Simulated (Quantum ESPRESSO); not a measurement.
**Converging the k-point mesh: CdI₂ (P3m1, 3 atoms in the cell)**

```
CELL_PARAMETERS angstrom
      2.13060    -3.69031     0.00000
      2.13060     3.69031     0.00000
      0.00000     0.00000     6.89430
ATOMIC_POSITIONS crystal
  Cd 0.00000 0.00000 0.00725
  I  0.33333 0.66667 0.24900
  I  0.66667 0.33333 0.75100
```

Computed with PBE, GBRV 1.5 ultrasoft (PBE) pseudopotentials (plane waves; Quantum ESPRESSO).

Base settings: ecutwfc = 40 Ry; ecutrho = 200 Ry; occupations = smearing; smearing = fd; degauss = 0.000734986 Ry; potentials = {Cd: cd_pbe_v1.uspp.F.UPF, I: i_pbe_v1.uspp.F.UPF}; K_POINTS = automatic 3 3 2 0 0 0; conv_thr = 1e-10 Ry.

The second cell is the first with its lattice scaled by 0.98.

Only quantities that move along the ladder and can be compared are tabulated.

The count of work is k-points × plane waves × bands × iterations; it is no time. 

The starting cell has typed, rounded lattice constants, without a prior relaxation at this level. Its lattice was rescaled by up to half a per cent. One atom was moved a little off its site on purpose.

Steps (K_POINTS): automatic 2 2 1 0 0 0; automatic 3 3 2 0 0 0; automatic 4 4 2 0 0 0; automatic 4 4 3 0 0 0; automatic 5 5 3 0 0 0; automatic 6 6 3 0 0 0; automatic 6 6 4 0 0 0; automatic 7 7 4 0 0 0; automatic 8 8 4 0 0 0; automatic 9 9 5 0 0 0; automatic 10 10 5 0 0 0; automatic 11 11 6 0 0 0; automatic 12 12 6 0 0 0; automatic 13 13 7 0 0 0; automatic 14 14 8 0 0 0; automatic 16 16 9 0 0 0; automatic 19 19 11 0 0 0.

Task: What is the coarsest K_POINTS that holds the forces within 0.02 eV/Å of the last step, with all finer ones?

Result: automatic 3 3 2 0 0 0, at 0.015 of the last step's count of work; the step before is off by 0.31 eV/Å.

Task: What is the coarsest K_POINTS that holds the free energy within 1 meV/atom of the last step, with all finer ones?

Result: automatic 6 6 3 0 0 0, at 0.044 of the last step's count of work; the step before is off by 2.1 meV/atom.

Task: What is the coarsest K_POINTS that holds the pressure within 0.5 GPa of the last step, with all finer ones?

Result: automatic 4 4 2 0 0 0, at 0.023 of the last step's count of work; the step before is off by 0.54 GPa.

| K_POINTS | free energy less the last step's (meV/atom) | energy of the compressed cell less the first (meV/atom) | pressure (GPa) | largest difference of a force vector from the last step's (eV/Å) | count of work / last |
|---|---|---|---|---|---|
| automatic 2 2 1 0 0 0 | 257.64 | 63.82 | 3.41 | 0.308 | 0.0051 |
| automatic 3 3 2 0 0 0 | 44.49 | 44.13 | 1.98 | 0.006 | 0.015 |
| automatic 4 4 2 0 0 0 | 7.94 | 37.83 | 1.55 | 0.002 | 0.023 |
| automatic 4 4 3 0 0 0 | 8.58 | 38.18 | 1.58 | 0.005 | 0.023 |
| automatic 5 5 3 0 0 0 | 2.10 | 36.68 | 1.48 | 0.004 | 0.031 |
| automatic 6 6 3 0 0 0 | 0.75 | 36.35 | 1.46 | 0.003 | 0.044 |
| automatic 6 6 4 0 0 0 | 0.43 | 36.24 | 1.45 | 0.001 | 0.061 |
| automatic 7 7 4 0 0 0 | 0.12 | 36.13 | 1.44 | 0.000 | 0.079 |
| automatic 8 8 4 0 0 0 | 0.03 | 36.11 | 1.44 | 0.000 | 0.090 |
| automatic 9 9 5 0 0 0 | 0.02 | 36.10 | 1.44 | 0.000 | 0.13 |
| automatic 10 10 5 0 0 0 | 0.01 | 36.10 | 1.44 | 0.000 | 0.15 |
| automatic 11 11 6 0 0 0 | 0.00 | 36.10 | 1.44 | 0.000 | 0.22 |
| automatic 12 12 6 0 0 0 | 0.00 | 36.10 | 1.44 | 0.000 | 0.28 |
| automatic 13 13 7 0 0 0 | 0.00 | 36.10 | 1.44 | 0.000 | 0.32 |
| automatic 14 14 8 0 0 0 | 0.00 | 36.10 | 1.44 | 0.000 | 0.43 |
| automatic 16 16 9 0 0 0 | 0.00 | 36.10 | 1.44 | 0.000 | 0.60 |
| automatic 19 19 11 0 0 0 | 0.00 | 36.10 | 1.44 | 0.000 | 1.0 |

The energy difference between the two cells stays within 1 meV/atom of the last step's from automatic 5 5 3 0 0 0 on, the total only from automatic 6 6 3 0 0 0 on: much of the error is common to both cells and cancels.

Two neighbours can agree and both be off: automatic 4 4 2 0 0 0 and automatic 4 4 3 0 0 0 differ by 0.64 meV/atom in the free energy, yet lie 7.94 and 8.58 meV/atom from the last step.
